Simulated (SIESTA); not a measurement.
# Short convergence ladders for InN (F-43m, 2 atoms in the cell)

```xyz
2
Lattice="0.0000 2.4775 2.4775 2.4775 0.0000 2.4775 2.4775 2.4775 0.0000" Properties=species:S:1:pos:R:3 pbc="T T T"
In     0.0000     0.0000     0.0000
N      1.2388     1.2388     1.2388
```

Base method: LDA PW92, numerical atomic orbitals DZP, PseudoDojo LDA standard norm-conserving potentials (rewritten from UPF to PSML) (SIESTA).

Base settings: XC.functional = LDA; XC.authors = PW92; potentials = PseudoDojo LDA standard; PAO.BasisSize = DZP; PAO.EnergyShift = 0.005 Ry; MeshCutoff = 300 Ry; kgrid.MonkhorstPack = 4 4 4; OccupationFunction = FD; ElectronicTemperature = 232.09 K; MaxSCFIterations = 150.

Core times come from one kind of shared machine, to one figure; runs under 30 s give none.

**The force threshold of a relaxation**

On InN (R3m, 2 atoms in the cell): one atom moved by 0.15 angstrom.

In this ladder: MD.TypeOfRun = Broyden; MD.Steps = 40.

The mesh stays at the base's, so the ladder's end is converged at best in this setting alone. SIESTA tests the threshold on each Cartesian component of the forces, while the table gives the length of the largest force vector, which can therefore lie above the threshold.

Only quantities that move along the ladder and can be compared are tabulated.

| MD.MaxForceTol | free energy less the last step's (meV/atom) | largest force left (eV/Å) | relaxation steps |
|---|---|---|---|
| 0.2 eV/Ang | 0.82 | 0.1890 | 3 |
| 0.1 eV/Ang | 0.03 | 0.0344 | 4 |
| 0.05 eV/Ang | 0.03 | 0.0344 | 4 |
| 0.03 eV/Ang | 0.03 | 0.0344 | 4 |
| 0.02 eV/Ang | 0.03 | 0.0344 | 4 |
| 0.01 eV/Ang | 0.00 | 0.0133 | 5 |
| 0.005 eV/Ang | 0.00 | 0.0017 | 6 |
| 0.002 eV/Ang | 0.00 | 0.0017 | 6 |
| 0.001 eV/Ang | 0.00 | 0.0017 | 6 |

Coarsest MD.MaxForceTol that holds the free energy within 0.2 meV/atom of the last step, with all finer ones: 0.1 eV/Ang; the step before is off by 0.82 meV/atom.

Coarsest MD.MaxForceTol that holds the largest force left within 0.005 eV/Å of the last step, with all finer ones: 0.005 eV/Ang; the step before is off by 0.012 eV/Å.

**The size of a vacancy's supercell**

On InN (F-43m, 4 atoms in the cell), and larger cells.

Steps: 2 x 1 x 1 supercell, one N atom taken out, nothing relaxed; 2 x 2 x 1 supercell, one N atom taken out, nothing relaxed; and so on, with the mesh thinned in proportion up to 16 atoms. The 24-atom cell (3 x 2 x 2) keeps the 2 x 2 x 2 mesh of the 16-atom one, so the last step also changes the k-point density.

Only quantities that move along the ladder and can be compared are tabulated.

| atoms | energy of the cell with the vacancy less the whole one (holds the removed atom on the program's zero: only its change counts) (eV) | core time / last (rough) |
|---|---|---|
| 4 | 282.536 | 0.1 |
| 8 | 282.709 | 0.3 |
| 16 | 282.995 | 0.6 |
| 24 | 283.055 | 1 |

Smallest size that holds the energy of the cell with the vacancy less the whole one (holds the removed atom on the program's zero: only its change counts) within 0.1 eV: not settled: the last two steps still differ by 0.060 eV, over half the tolerance, so the ladder does not show it.

On the base run: the starting cell has typed, rounded lattice constants, without a prior relaxation at this level. Its lattice was rescaled by up to half a per cent. Values carry the incompleteness of an atom-centred basis. The run gives no clean gap (levels at the Fermi energy touch, overlap or are partly filled at this smearing), which alone does not show that the compound is a metal. Without a gap this mesh is coarse (it stands for a supercell whose shortest vector is 14 Å).
